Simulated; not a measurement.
**PBE against r2SCAN: Mo, uniaxial strain ε_xx = −0.72 %**

Take Mo in the bcc (W type) structure (space group Im-3m, No. 229; a = 3.161 Å; relaxed with 0.1 eV smearing) as the base. Axes: x, y, z lie along the cube axes.

(Cell as relaxed with PBE.)

Levels (PAW, earlier PAW set): PBE (420 eV, no spin-orbit coupling); r2SCAN (500 eV, scalar-relativistic without spin-orbit coupling).

Each level relaxes its own structure.

```tsv
base	PBE	r2SCAN
volume per atom	15.79 Å³	15.65 Å³
lattice parameter a	5.974 bohr	5.955 bohr
band gap	zero	zero
```

One thing is altered: uniaxial strain ε_xx = −0.72 %, all other strain components held at zero, atoms relaxed at fixed cell.

```tsv
quantity	PBE	r2SCAN
energy relative to the base (free energy F)	+1.2 meV/atom	(withheld)
pressure (mean of the normal stresses, compression positive)	1.9 GPa	(withheld)
```

Question: Predict the r2SCAN column.

Answer: 
- energy relative to the base (free energy F), r2SCAN: +1.3 meV/atom
- pressure (mean of the normal stresses, compression positive), r2SCAN: 2.0 GPa

The two differ in detail. Neither level is exact; r2SCAN is the comparison here, not a measurement.

No phonon test of stability was made. All final runs are without spin polarisation.
